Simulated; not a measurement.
**PBE against r2SCAN: MoSi2, pressure 100 GPa**

Base system: MoSi$_{2}$ (space group I4/mmm, No. 139; a = 3.2169 Å, c = 7.8730 Å).

(Cell as relaxed with PBE.)

Levels (PAW): PBE (420 eV, scalar-relativistic without spin-orbit coupling); r2SCAN (500 eV, without spin-orbit coupling).

Each level relaxes its own structure.

```json
[
 {"base": "volume per atom", "PBE": "13.58 Å³", "r2SCAN": "13.36 Å³"},
 {"base": "lattice parameter a", "PBE": "3.217 Å", "r2SCAN": "3.202 Å"},
 {"base": "band gap", "PBE": "zero", "r2SCAN": "zero"}
]
```

One thing is altered: a hydrostatic pressure of 100 GPa.

```json
[
 {"quantity": "shortest interatomic distance", "PBE": "2.383 Å", "r2SCAN": "(withheld)"},
 {"quantity": "c/a ratio", "PBE": "2.503", "r2SCAN": "(withheld)"},
 {"quantity": "band gap", "PBE": "zero", "r2SCAN": "(withheld)"}
]
```

Problem. What does r2SCAN give?

Solution. 
- shortest interatomic distance, r2SCAN: 2.379 Å
- c/a ratio, r2SCAN: 2.502
- band gap, r2SCAN: zero

PBE's shortest interatomic distance lies 0.004 Å above r2SCAN's (0.2 %); the two agree on the band gap. Neither level is exact; r2SCAN is the comparison here, not a measurement.

A case with no gap was solved on a k-mesh chosen for an insulator, which is coarse for it. Load acts through the strain it causes; cell and atoms are relaxed under it. Stability against distortions was not tested. No other phases were tried under pressure. The final runs are not spin-polarised.
